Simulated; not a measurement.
Here is the system:

Host crystal: monoclinic HfO2, with a band gap (PBE, scalar-relativistic without spin-orbit coupling).

End structure of H on the 1x1 (100) surface of monoclinic HfO2 (cut with top plane 2 O), one in a 1x1 cell, started at the site 'top O':

```
CELL_PARAMETERS angstrom
      5.21201     0.00000     0.00000
      0.00000     5.35246     0.00000
      0.00000     0.00000    28.50000
ATOMIC_POSITIONS crystal
  O  0.18629 0.86339 0.33630
  O  0.31371 0.36339 0.33630
  Hf 0.07292 0.16028 0.37287
  Hf 0.42708 0.66028 0.37287
  O  0.73895 0.90072 0.39944
  O  0.76105 0.40072 0.39944
  O  0.24321 0.43921 0.42373
  O  0.25679 0.93921 0.42373
  Hf 0.55357 0.17504 0.45058
  Hf 0.94643 0.67504 0.45058
  O  0.66702 0.50181 0.48738
  O  0.83298 0.00181 0.48738
  O  0.16255 0.67019 0.51389
  O  0.32808 0.17626 0.51168
  Hf 0.05090 0.99549 0.54950
  Hf 0.44675 0.49122 0.54919
  O  0.73757 0.75092 0.57399
  O  0.75260 0.23696 0.57896
  O  0.24187 0.25835 0.60213
  O  0.24459 0.75443 0.60359
  Hf 0.54496 0.98918 0.62444
  Hf 0.92166 0.51789 0.62468
  O  0.71231 0.27246 0.66921
  O  0.75766 0.76988 0.66551
  H  0.65678 0.33590 0.69930
```

Model: 25-atom slab, 9.3 Å thick at the start under the adsorbate (thin: gaps and levels are the slab's own), 4x4x1 mesh, Fermi-Dirac 0.01 eV, dipole correction, single point; no symmetry held, on the structure that PBE left; spin-polarised, no spin-orbit, no U, no dispersion correction. The starting moment vanished. With an odd number of electrons and no moment, a band is partly filled and the slab is metallic; its highest filled level is the highest one found on the k-mesh. The program's check for a lower electronic state was not made. At the end it is bonded to O. In PBE it is, or lies within 0.03 eV of, the lowest of the starts that converged; the order may differ at this level.

A negative adsorption energy means that the adsorbate is more stable on the surface than in its reference.

**Question.** Give the adsorption energy against ½ H2(g) at the same level at the level r2SCAN, at the PBE geometry and the start's symmetry.

**Answer.** 1.17 eV

**Question.** What highest filled level below the top vacuum level does r2SCAN, at the PBE geometry and the start's symmetry give?

**Answer.** 2.33 eV

**Question.** Give the change of the step from the bottom to the top vacuum level, against the clean slab at the level r2SCAN, at the PBE geometry and the start's symmetry.

**Answer.** -1.53 eV
